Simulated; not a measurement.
```xyz
9
Lattice="17.0000 0.0000 0.0000 0.0000 17.0000 0.0000 0.0000 0.0000 4.9263" Properties=species:S:1:pos:R:3 pbc="T T T"
Se     7.0782     6.7612    -0.4633
Se     5.4650     7.4138     1.1715
Se     5.6988     5.7483     2.7977
Se    11.1406     6.0597    -0.5988
Se    10.0874     7.3651     1.0694
Se     9.5169     5.6813     2.6640
Se     9.3709    10.9084     1.0785
Se     8.2362     9.5691     2.6962
Se     7.7010    11.1432     4.3638
```

Levels: PBE+D3(BJ) (plane waves to 420 eV, PAW); PBE+D3(BJ) with spin-orbit coupling run with an electronic-structure code; r2SCAN (plane waves to 500 eV, PAW); HSE06 run with an electronic-structure code. Unmarked values and the geometry are of the first. Mesh 1×1×8. No spin polarisation. It repeats along c; a and b span vacuum. A hypothetical model. It is a bundle of three separate chains without symmetry (P1), held to one short period; lower forms weren't sought. Values not marked SOC lack spin–orbit coupling. HSE06 ran on a 1×1×4 mesh and at PBE's edge points. Buckling under compression over lengths beyond one period is shut out by the short cell.

Question: Give the properties of this body.

Answer: 
```
Item                                                                                                          Result
---------------------------------------------------------  ---------------------------------------------------------
largest distance between nuclei across the axis                                                               6.33 Å
PBE gap                                                    1.47 eV, indirect, from k = 0.396 × 2π/c to the zone edge
electron mass along the axis (PBE)                                                                           0.56 mₑ
hole mass along the axis (PBE)                                                                                1.5 mₑ
valence and conduction edges under the vacuum level (PBE)                                           5.44 and 3.97 eV
PBE+SOC gap at this geometry                                                                                 1.40 eV
r2SCAN gap at this geometry                                                                                  1.72 eV
HSE06 gap at this geometry                                                                                   2.36 eV
axial stiffness dF/dε                                                                                          37 nN
```
